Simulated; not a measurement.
**Effective masses and thermopower of ZnS under load (space group Imm2)**

Here is the system:

```
CELL_PARAMETERS angstrom
      0.02771     2.72405     2.65895
      2.72405     0.02771     2.65895
      2.75176     2.75176     0.00000
ATOMIC_POSITIONS crystal
  Zn 0.00179 0.00179 0.99821
  S  0.24821 0.24821 0.25179
```

Computed with r2SCAN with spin-orbit coupling, rigid bands (plane waves, PAW). Condition of this run: uniaxial stress along [110] of -2 GPa (compression positive) (the target of the relaxation). Cell: cell and atoms relaxed with r2SCAN, then loaded as said.

* **band gap**: 2.60 eV
* **electron conductivity mass (300 K, dilute)**: 0.20 mₑ
* **hole conductivity mass (300 K, dilute)**: 0.81 (x), 0.81 (y), 0.77 (z) mₑ along the cube axes; x and y aren't principal axes under this load, and holes are much heavier along the stress axis [110] than along [1-10]
* **effective density of states N_c (300 K)**: 2.3e18 cm⁻³
* **effective density of states N_v (300 K)**: 2.5e19 cm⁻³
* **density-of-states mass, electrons**: 0.20 mₑ
* **density-of-states mass, holes**: 1.00 mₑ
* **Seebeck coefficient, n-type 1e19 cm⁻³, 300 K**: -115 μV/K
* **Seebeck coefficient, p-type 1e19 cm⁻³, 300 K**: 351 μV/K
* **best p-type power factor at 300 K for τ = 10 fs (best axis; densities from 1e16 to 1e21 cm⁻³ tried, whether or not they can be reached)**: 14.2 μW/(cm·K²) at 3e20 cm⁻³

Rigid bands; masses and Seebeck coefficients take one relaxation time τ for all states and one kind of carrier; polarons and phonon drag are left out.
